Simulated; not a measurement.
Surface energy of the (0001) surface of MgB2 in its 1x1 cell (cut with top plane Mg, bottom plane 2 B), outermost plane spacing 1.76 Å in the ideal cut, worked from total energies, which count from the potentials' own zero.

All values below come from PBE (plane waves to 420 eV, PAW).

Model: 6-atom slab, B4Mg2, 5.3 Å thick at the start (thin: gaps and levels are the slab's own), 14x14x1 mesh, Fermi-Dirac 0.1 eV, dipole correction, all atoms relaxed; held to the start's symmetry, so lower structures may exist; no spin, no spin-orbit, no U.

```csv
quantity,value
"slab, B4Mg2",-4469.9673 eV
"bulk cell, B2Mg, on the slab's in-plane mesh",-2236.0218 eV
area of one face,8.196 Å²
```

Problem. What surface energy follows, as the mean over the slab's two faces?

Solution. the slab holds N = 2 bulk cells, so E(slab) − N·E(bulk) = 2.076 eV. Divided by 2A = 16.39 Å² this is 126.7 meV/Å², and with 1 eV/Å² = 16.02 J/m², γ = 2.03 J/m².
